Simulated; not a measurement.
(SrTiO3)2/(SrHfO3)8 cubic perovskite (001) superlattice on KTaO3 (SrHfO3 held in this type, which need not be the stable form; untilted and non-polar, as the cell's symmetry holds it, where a distortion can lie lower), space group P4/mmm.

```xyz
50
Lattice="4.0246 0.0000 0.0000 0.0000 4.0246 0.0000 0.0000 0.0000 41.4523" Properties=species:S:1:pos:R:3 pbc="T T T"
Sr     0.0000     0.0000     0.0279
O      2.0123     2.0123    -0.0073
Ti     2.0123     2.0123     1.9217
O      2.0123     0.0000     1.9262
O      0.0000     2.0123     1.9262
Sr     0.0000     0.0000     3.8735
O      2.0123     2.0123     3.8735
Ti     2.0123     2.0123     5.8252
O      2.0123     0.0000     5.8208
O      0.0000     2.0123     5.8208
Sr     0.0000     0.0000     7.7191
O      2.0123     2.0123     7.7542
Hf     2.0123     2.0123     9.8742
O      2.0123     0.0000     9.8682
O      0.0000     2.0123     9.8682
Sr     0.0000     0.0000    11.9594
O      2.0123     2.0123    11.9688
Hf     2.0123     2.0123    14.0756
O      2.0123     0.0000    14.0742
O      0.0000     2.0123    14.0742
Sr     0.0000     0.0000    16.1775
O      2.0123     2.0123    16.1791
Hf     2.0123     2.0123    18.2845
O      2.0123     0.0000    18.2842
O      0.0000     2.0123    18.2842
Sr     0.0000     0.0000    20.3891
O      2.0123     2.0123    20.3894
Hf     2.0123     2.0123    22.4945
O      2.0123     0.0000    22.4945
O      0.0000     2.0123    22.4945
Sr     0.0000     0.0000    24.5996
O      2.0123     2.0123    24.5996
Hf     2.0123     2.0123    26.7047
O      2.0123     0.0000    26.7048
O      0.0000     2.0123    26.7048
Sr     0.0000     0.0000    28.8102
O      2.0123     2.0123    28.8099
Hf     2.0123     2.0123    30.9148
O      2.0123     0.0000    30.9150
O      0.0000     2.0123    30.9150
Sr     0.0000     0.0000    33.0218
O      2.0123     2.0123    33.0202
Hf     2.0123     2.0123    35.1236
O      2.0123     0.0000    35.1251
O      0.0000     2.0123    35.1251
Sr     0.0000     0.0000    37.2399
O      2.0123     2.0123    37.2304
Hf     2.0123     2.0123    39.3250
O      2.0123     0.0000    39.3311
O      0.0000     2.0123    39.3311
```

Level of theory: PBE (plane waves to 420 eV, PAW). Scalar-relativistic, without spin–orbit coupling; the runs are not spin-polarised; PBE gaps are too small against experiment. Its k-point mesh 6×6×1, Fermi–Dirac width 0.01 eV.

**Question.** List the levels next to the gap at Γ of this cell's own (folded) zone, from the top of the valence band (the table ends after a fixed count of bands, which can cut a degenerate set).

**Answer.** 
```
band  E − E_v (eV)
----  ------------
v4          -0.222
v3          -0.222
v2          -0.197
v1          -0.197
c1           1.868
c2           1.949
c3           2.370
c4           2.370
```
